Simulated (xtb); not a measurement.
xtb 6.7.1, GFN2-xTB: Sc(Br)(acac)2 (CC1=CC(C)=[O]->[Sc]2([Br])([O]1)[O]C(C)=CC(C)=[O]->2), 30 atoms. The geometry is a generated start, not checked to be a minimum at this level.

- method = GFN2-xTB
- --acc = 1 (default)
- --etemp (K) = 300 (default)
- detailed input (--input) = none: ANC optimiser, Lindh (1995) Hessian, microcycle=20, maxdispl=1.0, hlow=0.01 (default)
- basis functions = 90
- valence electrons = 88

```xyz
30

Sc    -0.2342    -0.4491     0.4994
Br    -1.0803    -2.0226     2.2027
C      2.0522    -3.0438    -2.1233
C      1.8435    -2.0137    -1.0444
C      2.9352    -1.5509    -0.3027
C      2.7773    -0.6146     0.7253
C      3.9756    -0.1697     1.5220
O      1.6512    -0.1146     1.0369
O      0.6543    -1.6107    -0.8469
H      3.1029    -3.2723    -2.2663
H      1.5152    -3.9499    -1.8462
H      1.6198    -2.6843    -3.0555
H      3.9172    -1.9391    -0.5146
H      3.8488    -0.4978     2.5529
H      4.8991    -0.5759     1.1227
H      4.0201     0.9181     1.5300
C     -3.8217     0.3992    -1.7920
C     -2.7335     0.6678    -0.7856
C     -2.8030     1.8031     0.0290
C     -1.8196     2.0780     0.9863
C     -1.9476     3.3022     1.8554
O     -0.8067     1.3335     1.1697
O     -1.7834    -0.1738    -0.7166
H     -4.5118     1.2325    -1.8737
H     -3.3724     0.1897    -2.7614
H     -4.3645    -0.4940    -1.4853
H     -3.6398     2.4731    -0.0733
H     -1.0120     3.8580     1.8376
H     -2.7654     3.9391     1.5346
H     -2.1165     2.9823     2.8833
```

Charge 0 and multiplicity 1 are set for this test and not shown to be the ground state.

The structure is relaxed from this start with --opt LEVEL for the levels crude, sloppy, loose, lax, normal, tight, vtight, extreme, once each. Up to the end of the extreme run atoms move by at most 0.74 Å along an axis.

Q: What is the loosest level that ends within 20 meV of the extreme run, and how many cycles does it take?

A: normal: 38 cycles against 68, ending 0.64 meV above.

```csv
level,cycles,energy above the extreme run (meV),gradient norm (eV/Å)
crude,1,30,0.100
sloppy,1,30,0.100
loose,1,30,0.100
lax,1,30,0.100
normal,38,0.64,0.035
tight,39,0.61,0.034
vtight,61,under 0.01,0.0027
extreme,68,—,0.0018
```
